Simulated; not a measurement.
The starting structures come from a database of crystals and need not be the phases stable at ambient conditions.

 Where the default PAW files enter, the runs use the earlier of the program's two default sets.

By LDA and PBEsol, the system below comes out a metal.

Here is the system:

```xyz
6
Lattice="3.9798 0.0000 0.0000 0.0000 5.0239 0.0000 1.9899 0.0000 3.4466" Properties=species:S:1:pos:R:3 pbc="T T T"
Ni     3.9798     3.7679     2.2977
Ni     1.9899     1.2560     1.1489
Ni     0.0000     0.0000     0.0000
Ni     0.0000     2.5119     0.0000
Ge     3.9798     1.2560     2.2977
Ge     1.9899     3.7679     1.1489
```

Space group of this cell: P6_3/mmc. The cell is taken as given; by PBEsol its mean pressure is -1.1 GPa.

The current runs along the normal of the first two printed vectors, the (100) plane. All runs by the program, plane waves and PAW, without spin-orbit coupling; the base is PBEsol.

| run | mean pressure (GPa) | G/A, both spins (10¹⁵ S/m²) |
|---|---|---|
| base | -1.1 | 0.98 |
| all lengths scaled by 0.98 | 12.8 | 1.01 |
| all lengths scaled by 1.02 | -11.3 | ___ |
| lda in place of pbesol | -7.3 | 0.99 |
| lengths across the current scaled by 0.98, ions clamped | 7.6 | 0.99 |
| lengths across the current scaled by 1.02, ions clamped | -8.0 | 0.96 |
| lengths along the current scaled by 0.97, ions clamped | 6.0 | 1.00 |
| lengths along the current scaled by 1.03, ions clamped | -6.7 | ___ |

Task: Some entries are withheld; supply them.

Result: 
- all lengths scaled by 1.02, G/A, both spins (10¹⁵ S/m²): 0.95
- lengths along the current scaled by 1.03, ions clamped, G/A, both spins (10¹⁵ S/m²): 0.97
